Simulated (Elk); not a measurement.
**Converging the basis cutoff: Re (P-3m1, 2 atoms in the cell)**

```
Re
1.0
    1.37310    -2.37828     0.00000
    1.37310     2.37828     0.00000
    0.00000     0.00000     4.43770
Re
2
Direct
  0.33333   0.66667   0.26127
  0.66667   0.33333   0.75000
```

Level of theory: PBE, all-electron FP-LAPW, Elk's shipped species files, default APW+lo basis in Elk.

Base settings: xctype = 20; rgkmax = 7; stype = 3; swidth = 0.00367493 Ha; ngridk = 5 5 3; rmtscf = 0.85.

The second cell is the first with its lattice scaled by 0.98.

The mesh stays at the base's, so the ladder's end is converged at best in this setting alone.

Only quantities that move along the ladder and can be compared are tabulated.

The starting cell has typed, rounded lattice constants, without a prior relaxation at this level. Its lattice was rescaled by up to half a per cent. One atom was moved a little off its site on purpose. Spin polarisation is off. Values depend on the basis (sphere radii, cutoffs, local orbitals), which need not be converged. Without a gap this mesh is coarse (it stands for a supercell whose shortest vector is 13 Å).

Steps (rgkmax): 4.14; 4.43; 4.7; 4.95; 5.19; 5.42; 5.86; 6.26; 6.64; 7; 7.34; 7.67; 8.13; 8.57; 9.26.

Task: What is the coarsest rgkmax that holds the energy of the compressed cell less the first within 2 meV/atom?

Result: Not settled: the last two steps still differ by 3.0 meV/atom, over half the tolerance, so the ladder does not show it.

Task: What is the coarsest rgkmax that holds the free energy within 5 meV/atom?

Result: Not settled: the last two steps still differ by 24 meV/atom, over half the tolerance, so the ladder does not show it.

```csv
rgkmax,free energy less the last step's (meV/atom),energy of the compressed cell less the first (meV/atom)
4.14,9502.10,-5.22
4.43,6813.95,179.20
4.7,5538.27,112.35
4.95,4538.60,-230.93
5.19,3629.30,-67.45
5.42,2957.24,65.42
5.86,1862.36,33.06
6.26,1102.81,86.44
6.64,654.55,124.39
7,390.61,97.24
7.34,223.84,121.16
7.67,124.97,135.24
8.13,57.41,131.43
8.57,23.90,132.04
9.26,0.00,135.04
```
